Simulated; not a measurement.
Take Mo in the bcc (W type) structure (space group Im-3m, No. 229; a = 3.1608 Å) as the base.

The other end (x = 1) is W in the bcc (W type) structure (space group Im-3m, No. 229): 16.13 Å³/atom, gap zero.

Level of theory: PBE, PAW, cutoff 420 eV, spin-orbit coupling left out, earlier PAW set.

For the base:

The volume per atom is 15.79 Å³.

Now apply this change: a fraction x = 0.25 of the Mo sites is given to W, ordered in a cell of 4 atoms (starting symmetry R-3m) and fully relaxed.

Starting cell:

```xyz
4
Lattice="-1.5833 1.5833 1.5833 -1.5833 -4.7498 1.5833 4.7498 1.5833 1.5833" Properties=species:S:1:pos:R:3 pbc="T T T"
Mo     0.0000     0.0000     0.0000
W      3.1665     0.0000     3.1665
Mo     1.5833    -1.5833     1.5833
Mo     1.5833     1.5833     1.5833
```

**Question.** What happens to the volume per atom?

**Answer.** The volume per atom rises by 0.09 Å³ to 15.88 Å³.

These are small ordered cells, not random alloys; other orderings at the same x differ. No phonon test of stability was made. The final runs are not spin-polarised.
